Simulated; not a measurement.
Starting structure for C on the 1x1 (111) surface of fcc Cu, one in a 2x2 cell, started at the site 'hollow Cu-Cu-Cu over Cu at depth 4.1 Å'.

```
CELL_PARAMETERS angstrom
      5.13360     0.00000     0.00000
     -2.56680     4.44582     0.00000
      0.00000     0.00000    25.50000
ATOMIC_POSITIONS crystal
  Cu 0.16667 0.33333 0.37817
  Cu 0.16667 0.83333 0.37817
  Cu 0.66667 0.33333 0.37817
  Cu 0.66667 0.83333 0.37817
  Cu 0.33333 0.16667 0.45940
  Cu 0.33333 0.66667 0.45940
  Cu 0.83333 0.16667 0.45940
  Cu 0.83333 0.66667 0.45940
  Cu 0.00000 0.00000 0.54060
  Cu 0.00000 0.50000 0.54060
  Cu 0.50000 0.00000 0.54060
  Cu 0.50000 0.50000 0.54060
  Cu 0.16667 0.33333 0.62183
  Cu 0.16667 0.83333 0.62183
  Cu 0.66667 0.33333 0.62183
  Cu 0.66667 0.83333 0.62183
  C  0.33333 0.16667 0.68222
```

Level of theory: PBE (plane waves to 420 eV, PAW).

Slab: 17 atoms, 6.2 Å thick at the start under the adsorbate (thin: gaps and levels are the slab's own); k 6x6x1, smearing 0.1 eV, dipole-corrected; 8 atoms held, the rest relaxed; held to the start's symmetry, so lower structures may exist; spin-polarised, no spin-orbit, no U, no dispersion correction. Held atoms (counted from 1): 1, 2, 3, 4, 5, 6, 7, 8.

Q: Which atoms move most when this structure relaxes, how far, and what energy is gained?

A: the energy falls by 1.01 eV. The run ends with a moment of 0.0 μB a cell. At the end it is bonded to 3 Cu. In PBE it is, or lies within 0.03 eV of, the lowest of the starts that converged. Moves over a fifth of the largest (Å, atoms counted from 1):

| atom | Δx | Δy | Δz |
|---|---|---|---|
| C17 | 0.00 | 0.00 | -0.47 |

Path of the relaxation:

| step | E − E_final (eV) | largest force component (eV/Å) |
|---|---|---|
| 1 | 1.008 | 3.430 |
| 2 | 0.450 | 2.690 |
| 3 | 0.039 | 0.408 |
| 4 | 0.008 | 0.223 |
| 5 | 0.000 | 0.075 |
| 6 | 0.000 | 0.003 |
